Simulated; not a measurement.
Ni under a change: uniaxial strain ε_zz = −0.48 %

Consider Ni in the fcc (Cu type) structure (space group Fm-3m, No. 225; a = 3.521 Å; ferromagnetic; relaxed with 0.1 eV smearing). Axes: x, y, z lie along the cube axes.

Perturbation: uniaxial strain ε_zz = −0.48 %, all other strain components held at zero; the atoms relax in the strained cell.

Computed with DFT with PBE, PAW potentials and a 420 eV plane-wave cutoff, no spin-orbit coupling. k-mesh 32×32×32 (Γ-centred); smearing 0.1 eV (Fermi–Dirac).

```json
[
 {"quantity": "volume per atom", "base": "10.91 Å³", "changed": "10.86 Å³", "shift": "-0.05 Å³"},
 {"quantity": "space group", "base": "Fm-3m (No. 225)", "changed": "I4/mmm (No. 139)", "shift": "–"},
 {"quantity": "shortest interatomic distance", "base": "4.704 bohr", "changed": "4.693 bohr", "shift": "-0.011 bohr"},
 {"quantity": "energy relative to the base (free energy F)", "base": "0 meV/atom", "changed": "+0.2 meV/atom", "shift": "+0.2 meV/atom"},
 {"quantity": "pressure (mean of the normal stresses, compression positive)", "base": "0.0 GPa", "changed": "1.0 GPa", "shift": "+1.0 GPa"},
 {"quantity": "band gap", "base": "zero", "changed": "zero", "shift": "–"},
 {"quantity": "magnetic state", "base": "ferromagnetic", "changed": "ferromagnetic", "shift": "–"},
 {"quantity": "stress (xx, yy, zz, yz, xz, xy; compression positive)", "base": "–", "changed": "(0.8, 0.8, 1.3, 0.0, 0.0, 0.0) GPa", "shift": "–"}
]
```

Final structure:

```
Ni
1.0
    0.00000     1.76032     1.75188
    1.76032     0.00000     1.75188
    1.76032     1.76032     0.00000
Ni
1
Direct
  0.00000   0.00000   0.00000
```

Other magnetic orders, which the real material may have, were not ruled out. Whether these cells are dynamically stable was not tested.
